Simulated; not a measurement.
The parent structure is NaI in the rock salt structure (space group Fm-3m, No. 225; a = 6.529 Å). Axes: x, y, z lie along the cube axes.

One thing is altered: strain tensor (xx, yy, zz, yz, xz, xy) = (+1.15, +0.16, +1.18, −1.06, +0.35, −0.71) %, atoms relaxed at fixed cell.

The values are results of PBE, PAW, 420 eV (no spin-orbit coupling), not measurements.

Task: Give the band edges at the high-symmetry points of the new zone, measured from its valence-band maximum.

Result: 
```json
[
 {"point": "Γ", "valence edge (eV)": "0.00", "conduction edge (eV)": "3.47"},
 {"point": "X", "valence edge (eV)": "-0.23", "conduction edge (eV)": "5.09"},
 {"point": "Y", "valence edge (eV)": "-0.26", "conduction edge (eV)": "5.04"},
 {"point": "Z", "valence edge (eV)": "-0.28", "conduction edge (eV)": "5.02"},
 {"point": "R", "valence edge (eV)": "-0.31", "conduction edge (eV)": "5.01"},
 {"point": "T", "valence edge (eV)": "-0.72", "conduction edge (eV)": "4.41"},
 {"point": "U", "valence edge (eV)": "-0.67", "conduction edge (eV)": "4.41"},
 {"point": "V", "valence edge (eV)": "-0.65", "conduction edge (eV)": "4.41"}
]
```

The gap is 3.47 eV, direct at Γ.

Spin-orbit coupling, missing from the scalar runs, can matter with I. No phonon test of stability was made. k-point labels follow each cell's own Brillouin zone.
